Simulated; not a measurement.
Start from ZnS in the wurtzite structure (space group P6_3mc, No. 186; a = 3.845 Å, c = 6.306 Å). Axes: x lies along a and z along c of the hexagonal cell.

Method: PBE/PAW, spin-orbit coupling left out.

For the base:

The gap character is direct at Γ.

The change: a pure shear with ε_yz = ε_zy = 0.0354, atoms relaxed at fixed cell.

### Question
Estimate the effect on the largest internal atomic displacement and gap character.

### Answer
The largest internal atomic displacement is 0.026 Å; the gap character is still direct at Γ.

The cells carry an imposed strain or load. No phonon test of stability was made. k-point labels follow each cell's own Brillouin zone.
